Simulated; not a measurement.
We look at the strain energy of HfO2, cell A over cell B. The value is E(A) − E(B), in meV per atom.

A: HfO2 (P2₁/c), 12 atoms in the cell, strained: lattice held at the given values, k-point mesh 6×6×6 on the run's own vectors.
```xyz
12
Lattice="5.1120 0.0000 0.0000 0.0000 5.1687 0.0000 -0.8792 0.0000 5.2212" Properties=species:S:1:pos:R:3 pbc="T T T"
Hf     0.7933     2.3675     3.6966
Hf     3.4395     2.8012     1.5246
Hf     2.9999     4.9518     4.1352
Hf     1.2329     0.2169     1.0860
O      1.4182     3.8343     5.1184
O      2.8146     1.3344     0.1028
O      2.3749     1.2500     2.7134
O      1.8578     3.9187     2.5078
O      0.0689     1.7465     1.7752
O      4.1638     3.4222     3.4459
O      4.6035     4.3308     0.8353
O     -0.3707     0.8379     4.3858
```

B: HfO2 (P2₁/c), 12 atoms in the cell, k-point mesh 8×8×8 on the run's own vectors.
```yaml
crystal:
  lattice:
    - [5.16189, 0.00000, -0.00526]
    - [0.00000, 5.21221, 0.00000]
    - [-0.89318, 0.00000, 5.27783]
  atoms:
    - { symbol: Hf, position: [0.27574, 0.45712, 0.70839] }
    - { symbol: Hf, position: [0.72426, 0.54288, 0.29161] }
    - { symbol: Hf, position: [0.72426, 0.95712, 0.79161] }
    - { symbol: Hf, position: [0.27574, 0.04288, 0.20839] }
    - { symbol: O, position: [0.44918, 0.74282, 0.97664] }
    - { symbol: O, position: [0.55082, 0.25718, 0.02336] }
    - { symbol: O, position: [0.55082, 0.24282, 0.52336] }
    - { symbol: O, position: [0.44918, 0.75718, 0.47664] }
    - { symbol: O, position: [0.06709, 0.32854, 0.34853] }
    - { symbol: O, position: [0.93291, 0.67146, 0.65147] }
    - { symbol: O, position: [0.93291, 0.82854, 0.15147] }
    - { symbol: O, position: [0.06709, 0.17146, 0.84853] }
```

Computed with an electronic-structure code (plane waves, PAW), its PAW set soft_1, cutoff 420 eV, 500 eV for r2SCAN. The structures are at rest with PBE, within the held lattices; other levels are single points on them. HSE06 runs on coarser k-point meshes, mended by the PBE difference between the two meshes. Neutral cells; Fermi-Dirac smearing of at most 0.05 eV in the solids, energies taken to zero width. The lattices are those relaxed with PBE or held as stated, so at other levels the solids can be strained, which adds to the spread. A dispersion term (D3(BJ), or D4 for r2SCAN) was computed beside these levels and is taken off wherever the name lacks it. Space groups of crystals are read within 0.01 Å. Nuclei at rest; no vibrational terms. The structures are the rest points that the relaxations reached, not proven lowest. The runs are scalar-relativistic, without spin-orbit coupling.

Problem. Estimate the value that HSE06 returns for this input.

Solution. -4 meV/atom for A less B, so HfO2 (P2₁/c) (A) lies lower.

Problem. List the value at the remaining levels and say how far they part.

Solution. 
```json
[
 {"Method": "PBE", "value (meV/atom)": "6", "less HSE06": "10"},
 {"Method": "r2SCAN", "value (meV/atom)": "-4", "less HSE06": "0"}
]
```

The levels shown span 10 meV/atom, from r2SCAN (-4) to PBE (6). They disagree on the sign.

The program is an electronic-structure code.
